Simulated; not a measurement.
**HfO2, alloy series**

Take HfO₂ in the fluorite structure (space group Fm-3m, No. 225; a = 5.098 Å) as the base.

The other end (x = 1) is ZrO2 in the fluorite structure (space group Fm-3m, No. 225): 11.16 Å³/atom, gap 3.32 eV; this end may not be an ambient phase.

Zr replaces a fraction x of Hf; each row is one arrangement (x, atoms in the cell, starting space group or random), fully relaxed.

The values are results of PBE (PAW; 420 eV plane waves; without spin-orbit coupling), not measurements.

Candidates:
(a) x(Zr) = 0.75, 12 atoms, C2/m
(b) x(Zr) = 0.667, 9 atoms, Immm
(c) x(Zr) = 0.25, 12 atoms, P4/mmm
(d) x(Zr) = 0.75, 12 atoms, P4/mmm
(e) x(Zr) = 0.5, 12 atoms, Pmmn

Before the change:

- Band gap = 3.75 eV

### Question
Order them by band gap, lowest first.

### Answer
(d) x(Zr) = 0.75, 12 atoms, P4/mmm (3.31 eV), (a) x(Zr) = 0.75, 12 atoms, C2/m (3.37 eV), (b) x(Zr) = 0.667, 9 atoms, Immm (3.39 eV), (e) x(Zr) = 0.5, 12 atoms, Pmmn (3.41 eV), (c) x(Zr) = 0.25, 12 atoms, P4/mmm (3.47 eV)

Each cell is one ordered arrangement of few atoms, which overstates ordering effects compared with a random alloy. Spin-orbit coupling, missing from the scalar runs, can matter with Hf. Whether these cells are dynamically stable was not tested. This is not the structure that HfO2 has at room temperature and ambient pressure. This is not the structure that ZrO2 has at room temperature and ambient pressure.
